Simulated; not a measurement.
The parent structure is Ge (space group I4/mmm, No. 139; a = 7.051 Å, c = 4.073 Å; a hypothetical phase, not in the database extracts checked). Axes: x, y, z lie along a, b, c of the conventional cell.

Method: PBE, no spin-orbit coupling.

For the base:

```
Property                         Value
-----------------------------  -------
Shortest interatomic distance  2.486 Å
Pressure                       0.0 GPa
```

The change: tensile biaxial strain of 0.26 % in the plane normal to [001], as in epitaxy on a mismatched substrate; the out-of-plane cell vector and the atoms relax.

Predict the new shortest interatomic distance and pressure.

The shortest interatomic distance increases by 0.003 Å (2.486 Å → 2.489 Å); the pressure (mean of the normal stresses, compression positive) goes from zero to -0.2 GPa.

A biaxial case was relaxed in a doubled cell and then solved in the primitive one. A case with no gap was solved on a k-mesh chosen for an insulator, which is coarse for it. Without a gap, meshes like the base's 9×9×9 leave anisotropic stresses uncertain by several tenths of a GPa, and small strain energies with them. No phonon test of stability was made.
